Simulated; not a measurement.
## KF, response to strain

The parent structure is KF in the rock salt structure (space group Fm-3m, No. 225; a = 5.421 Å). Axes: x, y, z lie along the cube axes.

Strains are applied to the cell and any free atomic positions relax.

The values are results of Kohn–Sham DFT with the PBE functional, run with PAW and 420 eV plane waves, spin-orbit coupling left out, not measurements.

Notes on the quantities. pressure: mean of the normal stresses, compression positive; energy relative to the base: free energy F.

| case | band gap | electron mass | pressure | energy relative to the base |
|---|---|---|---|---|
| base | 5.96 eV | 0.55 mₑ (at Γ) | 0.00 GPa | 0 meV/atom |
| uniaxial strain ε_zz = −3.00 % | 6.08 eV | 0.57 mₑ along z, 0.54 mₑ across (at Γ) | 1.03 GPa | +3.8 meV/atom |
| uniaxial strain ε_zz = −2.50 % | ? | 0.57 mₑ along z, 0.54 mₑ across (at Γ) | ? | ? |
| uniaxial strain ε_zz = −2.00 % | 6.04 eV | 0.55 mₑ (at Γ) | 0.65 GPa | +1.6 meV/atom |
| uniaxial strain ε_zz = −1.50 % | 6.02 eV | 0.55 mₑ (at Γ) | 0.47 GPa | +0.9 meV/atom |
| uniaxial strain ε_zz = −1.00 % | 6.00 eV | 0.55 mₑ (at Γ) | 0.31 GPa | +0.4 meV/atom |
| uniaxial strain ε_zz = −0.50 % | 5.98 eV | 0.55 mₑ (at Γ) | 0.15 GPa | +0.1 meV/atom |
| uniaxial strain ε_zz = +0.50 % | 5.93 eV | 0.55 mₑ (at Γ) | -0.14 GPa | +0.1 meV/atom |
| uniaxial strain ε_zz = +1.50 % | 5.88 eV | 0.55 mₑ (at Γ) | -0.40 GPa | +0.8 meV/atom |
| uniaxial strain ε_zz = +3.00 % | 5.80 eV | – | -0.74 GPa | +2.8 meV/atom |

Question: Fill in the withheld entries from the trend.

Answer: 
- uniaxial strain ε_zz = −2.50 %, band gap: 6.06 eV
- uniaxial strain ε_zz = −2.50 %, pressure: 0.83 GPa
- uniaxial strain ε_zz = −2.50 %, energy relative to the base: +2.6 meV/atom

Masses are band curvatures over ±0.01 Å⁻¹ around the edge. No phonon test of stability was made.
